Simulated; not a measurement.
Worked example: self-consistent single point of the (110) slab of GaAs (cut from a parent of space group no. 216; 8 atoms in the cell) in the unnamed code.

Method: PBEsol, default PAW files made with PBE (plane waves; the unnamed code).

The change in words: vacuum of 7 angstrom (first run: 14 Å). Reference geometry:
```yaml
crystal:
  lattice:
    - [5.67825, 0.00000, 0.00000]
    - [0.00000, 4.01513, 0.00000]
    - [0.00000, 0.00000, 20.02272]
  atoms:
    - { symbol: As, position: [0.25000, 0.25000, 0.34960] }
    - { symbol: As, position: [0.75000, 0.75000, 0.44987] }
    - { symbol: As, position: [0.25000, 0.25000, 0.55014] }
    - { symbol: As, position: [0.75000, 0.75000, 0.65040] }
    - { symbol: Ga, position: [0.00000, 0.25000, 0.44987] }
    - { symbol: Ga, position: [0.50000, 0.75000, 0.34960] }
    - { symbol: Ga, position: [0.00000, 0.25000, 0.65040] }
    - { symbol: Ga, position: [0.50000, 0.75000, 0.55014] }
```

Reference input (self-consistent single point, DFT, PBEsol, plane waves, default PAW files made with PBE): basis.ecutwfc = 420 eV; kpoints.mp_grid.grid = 3 5 1; hamiltonian.xc = pbesol; hamiltonian.pseudopotentials = {kind: paw} (the program's default PAW files); scf.occupations.method = fermi_dirac; scf.occupations.width = 0.02 eV. This run's input differs from it in these lines:

Unnamed-code input:
```diff
@@ -5,12 +5,12 @@
     - [0.000000, 4.015129, 0.000000]
-    - [0.000000, 0.000000, 20.022718]
+    - [0.000000, 0.000000, 13.022713]
   atoms:
-    - { symbol: As, position: [0.250000, 0.250000, 0.349603] }
-    - { symbol: As, position: [0.750000, 0.750000, 0.449869] }
-    - { symbol: As, position: [0.250000, 0.250000, 0.550135] }
-    - { symbol: As, position: [0.750000, 0.750000, 0.650397] }
-    - { symbol: Ga, position: [0.000000, 0.250000, 0.449869] }
-    - { symbol: Ga, position: [0.500000, 0.750000, 0.349603] }
-    - { symbol: Ga, position: [0.000000, 0.250000, 0.650397] }
-    - { symbol: Ga, position: [0.500000, 0.750000, 0.550135] }
+    - { symbol: As, position: [0.250000, 0.250000, 0.268761] }
+    - { symbol: As, position: [0.750000, 0.750000, 0.422922] }
+    - { symbol: As, position: [0.250000, 0.250000, 0.577084] }
+    - { symbol: As, position: [0.750000, 0.750000, 0.731239] }
+    - { symbol: Ga, position: [0.000000, 0.250000, 0.422922] }
+    - { symbol: Ga, position: [0.500000, 0.750000, 0.268761] }
+    - { symbol: Ga, position: [0.000000, 0.250000, 0.731239] }
+    - { symbol: Ga, position: [0.500000, 0.750000, 0.577084] }
 basis:
```

Output (repeated stretches shortened):

```
SCF iter   1: F=—  HF=-34224.161898 eV  |F-HF|=—  |Δ(HF+E_count)|=         —  Δρ=2.17e-3  dr2=2.51e-2  ethr=1.77e-3  ⟨swp⟩=6.3  Hψ=1460  notcnv=0  defer=6
all-band conjugate gradients solve this SCF's bands
preconditioner: auto → Resta (q_TF=auto, 2.319 Å⁻¹)
SCF iter   2: F=—  HF=-34224.153364 eV  |F-HF|=—  |Δ(HF+E_count)|=   8.53e-3  Δρ=1.19e-3  dr2=4.94e-3  ethr=2.24e-5  ⟨swp⟩=3.0  Hψ=852  notcnv=0  defer=30
   [... lines left out ...]
SCF iter   5: F=—  HF=-34224.153895 eV  |F-HF|=—  |Δ(HF+E_count)|=   5.22e-5  Δρ=5.48e-5  dr2=1.15e-5  ethr=1.01e-7  ⟨swp⟩=2.0  Hψ=558  notcnv=0  defer=30
SCF iter   6: F=—  HF=-34224.153922 eV  |F-HF|=—  |Δ(HF+E_count)|=   2.69e-5  Δρ=2.04e-5  dr2=4.32e-6  ethr=1.02e-8  ⟨swp⟩=2.0  Hψ=714  notcnv=0  defer=30
SCF iter   7: F=—  HF=-34224.153922 eV  |F-HF|=—  |Δ(HF+E_count)|=   4.27e-7  Δρ=7.22e-6  dr2=2.32e-7  ethr=3.86e-9  ⟨swp⟩=3.0  Hψ=714  notcnv=0  defer=30
SCF iter   8: F=-34224.153922 eV  HF=-34224.153922 eV  |F-HF|=2.60e-8  |Δ(HF+E_count)|=   1.13e-7  Δρ=3.53e-6  dr2=5.44e-8  ethr=8.93e-11  ⟨swp⟩=10.3  Hψ=1735  notcnv=0
SCF 1 converged in 8 iterations: F = -34224.153922 eV  dr2 = 5.44e-8
Free energy (F): -34224.153922 eV
Internal energy: -34224.153922 eV  (E = F + TS)
E sigma→0 (E₀):  -34224.153922 eV
Entropy (-TS):   -0.000000 eV (-0.000 meV/atom)
Fermi energy:    3.226272 eV
--- Forces (eV/Å), atoms counted from 1 ---
  atom   1  As     0.17497219    -0.00000000    -1.05004548
  atom   2  As     0.58605918     0.00000000    -0.58441790
  atom   3  As     0.58605918     0.00000000     0.58441790
  atom   4  As     0.17497219    -0.00000000     1.05004548
  atom   5  Ga     0.07438489     0.00000000     0.00141180
  atom   6  Ga    -0.83544599     0.00000000     1.23008089
  atom   7  Ga    -0.83544599     0.00000000    -1.23008089
  atom   8  Ga     0.07438489     0.00000000    -0.00141180
--- Stress (GPa, compression-positive) ---
       -1.403148       0.000000       0.000000
        0.000000      -1.229157       0.000000
        0.000000       0.000000       0.053695
  P = ⅓ Tr σ = -0.8595 GPa (-8.595 kbar)
  The stress holds the Pulay correction. Without it, at fixed plane waves, as pw.x and ABINIT print it: P = -0.8778 GPa
```

The run converged in 8 iterations. Against the reference run the free energy stays essentially unchanged (within 1 meV/atom), the largest force hardly changes (1.488 to 1.487 eV/Å) and the gap on the mesh goes from 0.572 to 0.554 eV.

The starting cell has typed, rounded lattice constants, without a prior relaxation at this level. The slab is cut from that crystal, and its faces are unrelaxed. Its lattice was rescaled by up to half a per cent. Spin polarisation is off, though cut faces can carry moments; a gap of a slab can lie between surface states. Forces in this geometry exceed 1 eV/Å.
